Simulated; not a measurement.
```xyz
40
Lattice="-7.1128 0.0000 -6.8002 7.1186 0.0000 -6.8063 0.0000 -9.8052 0.0000" Properties=species:S:1:pos:R:3 pbc="T T T"
Sr     0.5283    -7.3539    -6.6713
Sr    -6.5857    -7.3539    -6.6278
Sr    -0.5322    -2.4513    -6.9368
Sr     6.5849    -2.4513    -6.9961
Ba     3.1083    -2.4513    -3.2952
Sr     3.0186    -2.4513   -10.0347
Sr    -3.0157    -7.3539   -10.3416
Sr    -2.9963    -7.3539    -3.5598
Hf    -0.0069     0.0094    -3.3995
Hf     0.0087     0.0010   -10.2007
Hf     3.5573     0.0153    -6.8216
Hf    -3.5664     0.0087    -6.7777
Hf     3.5573    -4.9179    -6.8216
Hf    -3.5664    -4.9113    -6.7777
Hf    -0.0069    -4.9120    -3.3995
Hf     0.0087    -4.9036   -10.2007
S     -0.1048    -7.3539    -9.5973
S     -0.1106    -7.3539    -2.7448
S      0.0770    -2.4513    -4.0218
S      0.1036    -2.4513   -10.8633
S      3.6804    -2.4513    -6.3086
S     -3.4295    -2.4513    -6.1652
S     -3.7038    -7.3539    -7.4291
S      3.4139    -7.3539    -7.4811
S      1.4105    -0.4473    -1.3166
S      1.4129    -0.4799    -8.1382
S     -1.4325    -9.3365   -12.2636
S     -1.4155    -9.3109    -5.4564
S      2.1402    -9.3224    -4.7506
S     -4.9651    -9.3290    -4.7118
S     -2.0804    -0.4003    -8.8015
S      4.9776    -0.4528    -8.8898
S     -2.0804    -4.5023    -8.8015
S      4.9776    -4.4498    -8.8898
S      2.1402    -5.3854    -4.7506
S     -4.9651    -5.3787    -4.7118
S     -1.4325    -5.3713   -12.2636
S     -1.4155    -5.3968    -5.4564
S      1.4105    -4.4553    -1.3166
S      1.4129    -4.4227    -8.1382
```

These are PBE (plane waves to 420 eV, PAW) values and carry that method's errors. Scalar-relativistic, without spin–orbit coupling; PBE gaps are too small against experiment. Its k-point mesh 2×2×2, Fermi–Dirac width 0.01 eV.

**Question.** Give the composition and order of this alloy cell, and its volume, bond lengths and gap.

**Answer.** A 40-atom cell of (Ba,Sr)HfS3 started in the GdFeO3-type perovskite structure, site fractions Ba 0.125, Sr 0.875, short-range order -0.14 in the first shell of the mixed sites (0 is random, a negative value favours unlike neighbours), space group Pm at the end.
volume per atom: 23.73 Å³
S–Sr bonds: 3.146 Å on average, from 2.971 to 3.420 (56)
Hf–S bonds: 2.548 Å on average, from 2.522 to 2.581 (48)
Ba–S bonds: 3.223 Å on average, from 3.067 to 3.415 (8)
PBE gap over the mesh and listed points off it: 1.47 eV
